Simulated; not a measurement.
The parent structure is ZrSiO4 (space group I4_1/amd, No. 141; a = 6.616 Å, c = 5.977 Å). Axes: x, y, z lie along a, b, c of the conventional cell.

Structures relaxed with PBEsol (plane waves to 420 eV, PAW, no spin-orbit coupling).

Base:

Simulated powder pattern, Cu Kα1, λ = 1.54056 Å (kinematic, ideal powder, no thermal factors, no anomalous dispersion; the 8 strongest lines at most, above 2 %, up to 2θ = 90°):

```tsv
2θ (°)	I/Imax (%)	hkl
20.00	43	(101)
26.93	100	(200)
35.62	58	(112)
43.71	21	(301)
52.09	15	(321)
53.41	56	(312)
55.51	16	(400)
67.72	18	(332)
```

After one change:

Simulated powder pattern, Cu Kα1, λ = 1.54056 Å (kinematic, ideal powder, no thermal factors, no anomalous dispersion; the 8 strongest lines at most, above 2 %, up to 2θ = 90°):

```json
[
 {"2θ (°)": "19.90", "I/Imax (%)": "37"},
 {"2θ (°)": "20.00", "I/Imax (%)": "37"},
 {"2θ (°)": "26.60", "I/Imax (%)": "90"},
 {"2θ (°)": "26.93", "I/Imax (%)": "87"},
 {"2θ (°)": "35.56", "I/Imax (%)": "100"},
 {"2θ (°)": "53.00", "I/Imax (%)": "50"},
 {"2θ (°)": "53.37", "I/Imax (%)": "49"},
 {"2θ (°)": "67.36", "I/Imax (%)": "32"}
]
```

Name the change that was made.
A) uniaxial strain ε_xx = +1.20 %
B) biaxial strain −3.21 %, plane normal [001], relaxed out of plane
C) isotropic strain −2.18 %
D) uniaxial stress, 1 GPa compression along x

A, uniaxial strain ε_xx = +1.20 %. Its volume per atom is 11.03 Å³ against 10.90 Å³, and its space group is Imma (No. 74).

Beyond what the load breaks, stability against distortions was not tested.

The program is a first-principles code.
